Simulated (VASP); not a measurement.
## PbSe: stress against strain

PbSe (rock salt, Fm-3m, 29.974 Å³/atom and stress up to 0.11 GPa in the relaxed cell, cube axes along x, y and z) under an equal strain ε along x and y, with z held. PBE in VASP (plane waves, PAW), 480 eV, 10×10×10 Γ-centred mesh, Gaussian smearing 0.05 eV; ions are relaxed, or left where forces stay under 0.02 eV/Å, within the symmetry of each cell. Stress is positive for a compressed cell.

Here s stands for strain and y for stress xx.

| strain (%) | stress xx (GPa) |
|---|---|
| -3.00 | ? |
| -1.50 | 2.27 |
| -1.00 | 1.50 |
| -0.50 | 0.78 |
| 0.00 | 0.11 |
| 0.50 | -0.51 |
| 1.00 | -1.09 |
| 1.50 | -1.64 |

Taking a straight line for y over the 7 complete rows: Means: s 0, y 0.203. About the means, the sum of products is -9.1000 and the sum of squares of s is 7.0000; the slope is their ratio. Least squares gives y = 0.203 - 1.3000·s. Residuals (row less fit): 0.117, -0.003, -0.073, -0.093, -0.063, 0.007, 0.107; standard error 0.093 (degrees of freedom: 5). The slope gives the elastic constants C11 + C12 = 130 ± 4 GPa (± standard error of the fit, which holds the terms cut off).

Task: Predict the withheld y at s = -3.00 from the fit, and compare with the calculation.

Result: y = 0.203 - 1.3000 × (-3.0) = 4.103 GPa. The calculation gives 4.89 GPa, 0.787 GPa above the prediction (12.1 % of the range of y in the table). The row lies outside the fitted rows, so this is an extrapolation. From the scatter of the fitted rows alone, a prediction at this place has a standard error of 0.145 GPa, so the miss is 5.4 times that.

A polynomial of degree 2 through the 12 other runs of the series gives 4.84 there, so most of the miss is curvature that the fit leaves out. Spin-orbit coupling is left out, which can shift these values for the heavy elements here. Rows are the converged runs of the series near zero and its far end, less any whose ions stayed unrelaxed beside relaxed ones; series whose fitted rows scatter by over a few per cent of the range, as at a crossing or softening among them, aren't shown in this form. Most that stay on the fit to the last digits aren't either.
